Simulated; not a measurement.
Cohesive energy of SnSe (Fm-3m, No. 225, 2 atoms in the cell; start COD 9008725; the formula has other measured phases) at several levels of theory

No measured value is used here.

```csv
level (code),value (eV/atom),cell (Å³/atom)
LDA,4.18,25.63
PBE,3.33,27.83
PBEsol,3.72,26.32
PBE-D3(BJ),3.69,26.69
r²SCAN,3.30,27.25
r²SCAN+rVV10,3.52,26.81
```

Free atoms are spin-polarised, in the lowest state found; at levels without +SOC their spin–orbit coupling is left out.  Density-functional levels without +SOC have no spin–orbit coupling, which shifts binding energies of heavy elements. LDA, PBE, PBEsol, PBE-D3(BJ), r²SCAN, r²SCAN+rVV10: the relaxation could not lower the start's symmetry, so the cell can be a saddle point above a distorted one. Each level is taken at its own relaxed cell. PBE-D3(BJ): the run warned that a distance lies near a switch of the dispersion term, which can move the cell. Cutoffs differ between the levels. The program's density-functional and Hartree–Fock values are scalar-relativistic unless marked +SOC, with PAW data made under PBE.

The program is a code for electronic structure.
